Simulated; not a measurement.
```yaml
crystal:
  lattice:
    - [4.12022, 4.11990, -0.00007]
    - [-4.12040, 4.12007, 0.00001]
    - [-0.00008, -0.00006, 8.23970]
  atoms:
    - { symbol: Ba, position: [0.00117, 0.00377, 0.99796] }
    - { symbol: Ba, position: [0.00118, 0.00376, 0.49795] }
    - { symbol: Ba, position: [0.50138, 0.50378, 0.99796] }
    - { symbol: Ba, position: [0.50139, 0.50376, 0.49794] }
    - { symbol: Ti, position: [0.50109, 0.00381, 0.24794] }
    - { symbol: Zr, position: [0.50151, 0.00376, 0.74794] }
    - { symbol: Zr, position: [0.00120, 0.50379, 0.24798] }
    - { symbol: Ti, position: [0.00172, 0.50375, 0.74800] }
    - { symbol: O, position: [0.50091, 0.00370, 0.00495] }
    - { symbol: O, position: [0.50082, 0.00384, 0.49087] }
    - { symbol: O, position: [0.00102, 0.50382, 0.99083] }
    - { symbol: O, position: [0.00110, 0.50370, 0.50492] }
    - { symbol: O, position: [0.25823, 0.76067, 0.24792] }
    - { symbol: O, position: [0.24349, 0.74693, 0.74789] }
    - { symbol: O, position: [0.74392, 0.24680, 0.24789] }
    - { symbol: O, position: [0.75810, 0.26049, 0.74791] }
    - { symbol: O, position: [0.25800, 0.24659, 0.24783] }
    - { symbol: O, position: [0.24400, 0.26111, 0.74796] }
    - { symbol: O, position: [0.74415, 0.76090, 0.24796] }
    - { symbol: O, position: [0.75756, 0.74649, 0.74785] }
```

Method: PBE (plane waves to 420 eV, PAW). Spin–orbit coupling is left out; the runs are not spin-polarised; PBE gaps are too small against experiment. Its k-point mesh 4×4×3, Fermi–Dirac width 0.01 eV.

Problem. Give the composition and order of this alloy cell, and its volume, bond lengths and gap.

Solution. A 20-atom cell of Ba(Ti,Zr)O3 started in the perovskite structure, site fractions Ti 0.500, Zr 0.500, short-range order -1.00 among the nearest mixed sites (0 is random, a negative value favours unlike neighbours), so Ti and Zr alternate as in rock salt. The relaxed cell is close to cubic Fm-3m; small leftover displacements make a symmetry search report Pmm2.
| Property | Value |
|---|---|
| volume per atom | 13.99 Å³ |
| Ba–O bonds | 2.914 Å on average, from 2.910 to 2.917 (48) |
| Ba–Ti bonds | 3.568 Å on average, from 3.566 to 3.570 (16) |
| Ba–Zr bonds | 3.568 Å on average, from 3.566 to 3.570 (16) |
| O–Ti bonds | 2.002 Å on average, from 1.998 to 2.006 (12) |
| O–Zr bonds | longer than the O–Ti bonds (12) |
| PBE gap over the mesh and listed points off it | 2.35 eV |
